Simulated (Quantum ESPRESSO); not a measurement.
**Short convergence ladders for CeO₂ (I4mm, 3 atoms in the cell)**

```xyz
3
Lattice="1.9032 -1.9032 2.6915 1.9032 1.9032 2.6915 -1.9032 -1.9032 2.6915" Properties=species:S:1:pos:R:3 pbc="T T T"
Ce     0.0354    -0.0354     0.0000
O      0.0000    -1.9032     1.3457
O      0.0000    -5.7095     4.0372
```

Base method: PBE, SSSP 1.1.2 efficiency (PBE) pseudopotentials (plane waves; Quantum ESPRESSO).

Base settings: ecutwfc = 55 Ry; ecutrho = 440 Ry; occupations = smearing; smearing = fd; degauss = 0.000734986 Ry; potentials = {Ce: Ce.GGA-PBE-paw-v1.0.UPF, O: O.pbe-n-kjpaw_psl.0.1.UPF}; K_POINTS = automatic 4 4 4 0 0 0; conv_thr = 1e-09 Ry.

The count of work is k-points × plane waves × bands × iterations; it is no time. Core times come from one kind of shared machine, to one figure; runs under 30 s give none.

**Shifted k-point meshes**

On CeO2 (I4mm, 3 atoms in the cell): the same crystal (fluorite with Ce moved off its site), but set up in face-centred cubic primitive vectors instead of the body-centred ones shown above. The meshes divide those vectors.

Shifted meshes do not hold Γ, so a gap read on them misses any band edge there.

Only quantities that move along the ladder and can be compared are tabulated.

```tsv
K_POINTS	free energy less the last step's (meV/atom)	largest difference of a force vector from the last step's (eV/Å)	gap on the mesh (eV)	count of work / last	core time / last (rough)
automatic 2 2 2 1 1 1	0.99	0.016	2.393	0.012	0.2
automatic 4 4 4 1 1 1	0.01	0.000	2.143	0.086	0.3
automatic 6 6 6 1 1 1	0.00	0.000	2.057	0.18	0.4
automatic 9 9 9 1 1 1	0.00	0.000	2.024	1.0	1
```

Coarsest K_POINTS that holds the free energy within 0.5 meV/atom of the last step, with all finer ones: automatic 4 4 4 1 1 1, at 0.086 of the last step's count of work and about 0.3 of the last step's time; the step before is off by 0.99 meV/atom.

Coarsest K_POINTS that holds the forces within 0.005 eV/Å of the last step, with all finer ones: automatic 4 4 4 1 1 1, at 0.086 of the last step's count of work and about 0.3 of the last step's time; the step before is off by 0.016 eV/Å.

**The SCF threshold**

The mesh stays at the base's, so the ladder's end is converged at best in this setting alone.

Only quantities that move along the ladder and can be compared are tabulated.

| conv_thr | free energy less the last step's (meV/atom) | largest difference of a force vector from the last step's (eV/Å) | gap on the mesh (eV) | count of work / last | core time / last (rough) |
|---|---|---|---|---|---|
| 0.0073 Ry | 22.70 | 0.018 | 1.805 | 0.38 | 0.4 |
| 7.3e-05 Ry | 0.21 | 0.008 | 1.985 | 0.44 | 0.4 |
| 7.3e-07 Ry | 0.00 | 0.000 | 2.009 | 0.59 | 0.5 |
| 1e-09 Ry | 0.00 | 0.000 | 2.008 | 0.75 | 0.7 |
| 7.3e-14 Ry | 0.00 | 0.000 | 2.008 | 1.0 | 1 |

Coarsest conv_thr that holds the gap on the mesh within 0.05 eV of the last step, with all finer ones: 7.3e-05 Ry, at 0.44 of the last step's count of work and about 0.4 of the last step's time; the step before is off by 0.20 eV.

Coarsest conv_thr that holds the forces within 0.01 eV/Å of the last step, with all finer ones: 7.3e-05 Ry, at 0.44 of the last step's count of work and about 0.4 of the last step's time; the step before is off by 0.018 eV/Å.

Coarsest conv_thr that holds the free energy within 5 meV/atom of the last step, with all finer ones: 7.3e-05 Ry, at 0.44 of the last step's count of work and about 0.4 of the last step's time; the step before is off by 23 meV/atom.

On the base run: the starting cell has typed, rounded lattice constants, without a prior relaxation at this level. Its lattice was rescaled by up to half a per cent. One atom was moved a little off its site on purpose. Spin-orbit coupling is off. The f electrons are in the valence without U or exact exchange, which can misplace them near the Fermi level. Spin-orbit terms, which matter for f shells, are left out. In the base run, with a pressure of about 9 GPa the cell is away from its equilibrium volume at this level.
